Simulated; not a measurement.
The slab is beta-cristobalite SiO2(111) with single silanols, 2x2 cell, lowest Si atoms H-capped and held; cell 10.3 x 10.3 Å at 60°; in-plane lattice constant set by hand; about 7 Å thick over the host's atoms, 24 atoms held. Calculation: PBE-D3(BJ) (plane waves to 420 eV, PAW). Sampling: 1x1x1 k points. The slab states were run without spin polarisation. No Hubbard U. A thicker slab, a larger cell or a denser mesh can move such energies by a tenth of an eV or more. No zero-point or entropy terms are included. Each state was relaxed from one prepared geometry.

End state of this step: the surface fragment of TiF4 exchanges a second ligand with a neighbouring O-H group. Atoms near the product:

```csv
atom,x (Å),y (Å),z (Å)
Si(0),0.001,0.261,7.595
Si(1),2.751,1.415,6.600
O(17),1.524,0.822,7.505
O(48),-0.526,0.764,9.110
H(49),1.084,1.216,9.948
O(52),2.677,4.072,9.294
H(53),2.356,3.235,9.685
Ti(a0),-1.722,2.007,9.848
F(a1),1.841,1.620,10.359
F(a2),-3.107,1.135,10.551
F(a4),-0.858,2.698,11.207
```

**Question.** What energy does it take to move HF into the gas, one a cell, with the surface relaxed behind it, and what are its closest contacts before it leaves?

**Answer.** 0.32 eV. Its closest contacts to the rest of the cell: F(a1)...H(53) 1.82 Å, H(49)...O(48) 1.87 Å, H(49)...H(53) 2.40 Å.

Here TiF4 is the monomer. The cristobalite slab is an idealised model of a hydroxylated silica surface, not a relaxed bulk phase.
